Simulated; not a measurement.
zinc blende HgS, (111) cell, strained to BeTe (HgS held in this type, which need not be the stable form; held in plane at the lattice of BeTe): strain -5.47 and -5.47 % in plane, +4.92 % along the normal after relaxing.

```
CELL_PARAMETERS angstrom
      4.00496     0.00000     0.00000
     -2.00248     3.46840     0.00000
      0.00000     0.00000    10.88879
ATOMIC_POSITIONS crystal
  Hg 0.00000 0.00000 0.00950
  S  0.00000 0.00000 0.24050
  Hg 0.33333 0.66667 0.34284
  S  0.33333 0.66667 0.57383
  Hg 0.66667 0.33333 0.67617
  S  0.66667 0.33333 0.90716
```

Methods: PBE (plane waves to 420 eV, PAW); PBE with spin-orbit coupling (plane waves to 420 eV, PAW); HSE06 (plane waves to 420 eV, PAW); HSE06 with spin-orbit coupling (plane waves to 420 eV, PAW). Geometries and values that name no level are of the first. Values not marked SOC have no spin–orbit coupling. Its k-point mesh 9×9×3, Fermi–Dirac width 0.01 eV. HSE06 ran on meshes of its own (6×6×2); its edges and gaps are taken over the mesh and over extra points off it, mostly where PBE has its edges.

All levels ran on one geometry.

| level | mesh | gap (eV) | valence edge over the mean potential (eV) | conduction edge (eV) |
|---|---|---|---|---|
| PBE | 9×9×3 | under 0.05 | – | – |
| HSE06 | 6×6×2 | [?] | [?] | [?] |
| PBE+SOC | 9×9×3 | under 0.05 | – | – |
| HSE06+SOC | 6×6×2 | [?] | [?] | [?] |

**Question.** What belongs in the gaps?

**Answer.** 
- HSE06, gap (eV): 0.19
- HSE06, valence edge over the mean potential (eV): 2.14
- HSE06, conduction edge (eV): 2.32
- HSE06+SOC, gap (eV): 0.19
- HSE06+SOC, valence edge over the mean potential (eV): 2.14
- HSE06+SOC, conduction edge (eV): 2.33
